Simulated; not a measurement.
Start of a relaxation of Zn(O,S) alloy cell Zn8O5S3 (wurtzite start), prepared with a machine-learned potential:

```
CELL_PARAMETERS angstrom
      7.02240     0.01675     0.00486
     -3.49670     6.05646     0.00000
      0.00791     0.00457    11.29668
ATOMIC_POSITIONS crystal
  Zn 0.20115 0.35057 0.00123
  Zn 0.20433 0.35217 0.48799
  Zn 0.19590 0.84795 0.01197
  Zn 0.17400 0.83700 0.50524
  Zn 0.63598 0.32288 0.99212
  Zn 0.64055 0.34455 0.50205
  Zn 0.63598 0.81311 0.99212
  Zn 0.64055 0.79601 0.50205
  Zn 0.30072 0.14896 0.25944
  Zn 0.34454 0.14491 0.75732
  Zn 0.30071 0.65175 0.25944
  Zn 0.34454 0.69963 0.75732
  Zn 0.87558 0.18779 0.24037
  Zn 0.79522 0.14761 0.72128
  Zn 0.87486 0.68743 0.27649
  Zn 0.83145 0.66573 0.71788
  O  0.18672 0.34336 0.18586
  S  0.17622 0.33811 0.69180
  O  0.17373 0.83687 0.19630
  O  0.17208 0.83604 0.68370
  S  0.66131 0.33892 0.19716
  O  0.65141 0.32996 0.68022
  S  0.66131 0.82239 0.19716
  O  0.65141 0.82144 0.68022
  O  0.32755 0.15582 0.43834
  O  0.32498 0.15556 0.93934
  O  0.32755 0.67173 0.43834
  O  0.32498 0.66942 0.93934
  S  0.83120 0.16560 0.44633
  S  0.84243 0.17121 0.93039
  O  0.84062 0.67031 0.45594
  S  0.85043 0.67522 0.92326
```

Level of theory: PBE (plane waves to 420 eV, PAW). Scalar-relativistic, without spin–orbit coupling. Its k-point mesh 4×4×2, Fermi–Dirac width 0.01 eV.

Held fixed: nothing of the cell; free forces relaxed under 0.03 eV/Å.

Q: What does it relax into, and how much energy is released?

A: The energy falls by 0.150 eV, and the end has space group Cm, which the start had and the run cannot lower.

```
CELL_PARAMETERS angstrom
      6.98351    -0.00783     0.01198
     -3.49853     6.05964     0.00000
      0.01928     0.01113    11.30431
ATOMIC_POSITIONS crystal
  Zn 0.19387 0.34694 0.00221
  Zn 0.20000 0.35000 0.49045
  Zn 0.19136 0.84568 0.01625
  Zn 0.17644 0.83822 0.50636
  Zn 0.63965 0.32656 0.99096
  Zn 0.64194 0.33923 0.50175
  Zn 0.63965 0.81309 0.99096
  Zn 0.64194 0.80271 0.50175
  Zn 0.30623 0.15137 0.26015
  Zn 0.34380 0.14694 0.75957
  Zn 0.30623 0.65486 0.26015
  Zn 0.34380 0.69686 0.75957
  Zn 0.86879 0.18440 0.23603
  Zn 0.80245 0.15123 0.72014
  Zn 0.86603 0.68301 0.27728
  Zn 0.83214 0.66607 0.71873
  O  0.18128 0.34064 0.18699
  S  0.18289 0.34145 0.69150
  O  0.16838 0.83419 0.20013
  O  0.17925 0.83963 0.68478
  S  0.66298 0.34094 0.19255
  O  0.65338 0.32843 0.67999
  S  0.66298 0.82204 0.19255
  O  0.65338 0.82496 0.67999
  O  0.32592 0.15886 0.43868
  O  0.32742 0.15732 0.94244
  O  0.32592 0.66706 0.43868
  O  0.32742 0.67010 0.94244
  S  0.83283 0.16641 0.44072
  S  0.83400 0.16700 0.92656
  O  0.83700 0.66850 0.45645
  S  0.85064 0.67532 0.92123
```
